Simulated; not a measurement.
## What biaxial strain −0.79 %, plane normal [111], relaxed out of plane does to PbSe

Consider PbSe in the rock salt structure (space group Fm-3m, No. 225; a = 6.1778 Å). Axes: x, y, z lie along the cube axes.

The change: compressive biaxial strain of 0.79 % in the plane normal to [111], as in epitaxy on a mismatched substrate; the out-of-plane cell vector and the atoms relax.

Method: r2SCAN (PAW; 500 eV plane waves; without spin-orbit coupling). Settings: 9×9×9 k-points, 0.05 eV Fermi–Dirac smearing.

The volume per atom decreases by 0.23 Å³ (29.47 Å³ → 29.24 Å³) and the space group becomes R-3m (No. 166) (base: Fm-3m (No. 225)). The shortest interatomic distance drops by 0.008 Å to 3.081 Å and the energy grows by 0.9 meV/atom. The pressure (mean of the normal stresses, compression positive) goes from zero to 0.40 GPa and the band gap drops by 0.127 eV (0.66 eV → 0.54 eV). The gap character comes out as indirect, T → L and the smallest direct gap drops by 0.03 eV (0.66 eV → 0.63 eV). The hole mass becomes 0.22 mₑ along k, 0.11 mₑ across (at T, which is the base's L along [111]) (base: 0.24 mₑ along k, 0.11 mₑ across (at L)) and the valley order (the lowest conduction-band minima on the path, energy above the VBM, named in the base's zone) becomes L along [1-1-1] 0.54 eV; L along [111] 0.65 eV; a point along [1-10], about 0.6 Å⁻¹ from Γ 1.32 eV (base: L along ⟨111⟩ 0.66 eV; a point along ⟨110⟩, about 0.6 Å⁻¹ from Γ 1.46 eV). The out-of-plane strain comes out as +0.81 % and the mean in-plane stress (compression positive) comes out as +0.6 GPa.

Cost of the whole job for the changed cell (relaxation, final SCF and bands): roughly 80 core-seconds.

Spin-orbit coupling, missing from the scalar runs, can matter with Pb. Effective masses come from finite differences of ±0.01 Å⁻¹. Along k means along the line from Γ to the band edge. Whether these cells are dynamically stable was not tested. k-point labels follow each cell's own Brillouin zone.
